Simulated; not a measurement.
Structures of equal composition on the (100) surface of rock-salt TiC: a layer of Ti, one atom over each C; a layer of Ti, one atom over each Ti. The slabs share one bottom face, and each structure is named by its start. These are constructed structures in small cells; real faces may alloy, dewet or reconstruct in larger ones, and not all known structures of the face are among them. Slabs of about 13 Å with all that they carry, Fermi-Dirac smearing of 0.1 eV. Bottom of the slabs: a bare face, its two planes held. Relaxed from the named starts with such symmetry as they have, on meshes of like density; energies extrapolated to zero smearing; no spin-orbit coupling, no U. Spin-polarised runs, if any, are marked in brackets, and their order is one that fits the cell; the others ran without spin.

Host crystal: rock-salt TiC, a metal or without a clear band gap (PBE).

Computed with PBE (plane waves to 420 eV, PAW).

### Question
Rank these by energy per 1x1 cell (lowest first), as PBE gives it.

### Answer
a layer of Ti, one atom over each C (0.000 eV), a layer of Ti, one atom over each Ti (2.023 eV)
